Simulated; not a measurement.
Response to strain in SnO

Start from SnO (space group P4/nmm, No. 129; a = 3.769 Å, c = 4.557 Å; layered, stacked along the Cartesian z axis; relaxed with 0.1 eV smearing).

Strains are applied to the cell and any free atomic positions relax.

All numbers come from Kohn–Sham DFT with the PBEsol-D3(BJ) functional, run with PAW and 420 eV plane waves, without spin-orbit coupling.

Candidates:
(a) isotropic strain +1.80 %
(b) isotropic strain +1.20 %
(c) isotropic strain +0.60 %

Notes on the quantities. energy relative to the base: free energy F.

Question: Roughly how far does each strain raise the energy above the relaxed base, in meV/atom? List them lowest first.

Answer: (c) isotropic strain +0.60 % (+0.9 meV/atom), (b) isotropic strain +1.20 % (+3.6 meV/atom), (a) isotropic strain +1.80 % (+8.0 meV/atom)

No phonon test of stability was made. All final runs are without spin polarisation.
